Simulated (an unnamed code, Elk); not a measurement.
An Elk input for a self-consistent single point of ZnCu3 (P-6m2, 4 atoms in the cell) (DFT, PBEsol, all-electron FP-LAPW, Elk's shipped species files, APW+lo basis with extra local orbitals):

```
tasks
  0

xctype
  22

rgkmax
  8.0

gmaxvr
  16.0

nxlo
  2

lorbcnd
  .true.

rmtscf
  0.94

lmaxi
  3

stype
  0

swidth
  0.00367493

maxscl
  100

scale
  1.889726125

avec
    2.5614597513    0.0000000577    0.0000000000
   -1.2807299256    2.2182891865    0.0000000000
    0.0000000000    0.0000000000    8.3975900000

atoms
  2
  'Zn.in'
  1
  0.6666666667  0.3333333333  0.0000000000    0.0 0.0 0.0
  'Cu.in'
  3
  0.6666666667  0.3333333333  0.5000000000    0.0 0.0 0.0
  0.3333333333  0.6666666667  0.2540700000    0.0 0.0 0.0
  0.3333333333  0.6666666667  0.7459300000    0.0 0.0 0.0

ngridk
  12 12 3
```

Task: Translate this input to the unnamed code.

Result: This is the input that was run; spellings and numerical settings could be chosen otherwise.

Unnamed-code input:
```yaml
# ZnCu3
crystal:
  lattice:
    - [2.56146000, 0.00000000, 0.00000000]
    - [-1.28073000, 2.21828900, 0.00000000]
    - [0.00000000, 0.00000000, 8.39759000]
  atoms:
    - { symbol: Zn, position_ang: [1.28073128, 0.73942893, 0.00000000] }
    - { symbol: Cu, position_ang: [1.28073128, 0.73942893, 4.19879500] }
    - { symbol: Cu, position_ang: [-0.00000128, 1.47886007, 2.13357569] }
    - { symbol: Cu, position_ang: [-0.00000128, 1.47886007, 6.26401431] }
kpoints:
  mp_grid: { grid: [12, 12, 3] }
hamiltonian:
  xc: pbesol
  pseudopotentials: { paw: { folder: ./paw }, kind: paw }
scf:
  occupations: { method: gaussian, width: 0.1 }
output:
  forces: true
  eigenvalues: true
  stress: true
```

Basis, cutoffs, solver keys and any potentials are the target program's own. This input uses DFT, PBEsol, plane waves, PAW files made with PBE.

The starting cell comes from a database of computed structures (which also holds hypothetical and non-ambient phases and stackings), without a prior relaxation at this level.
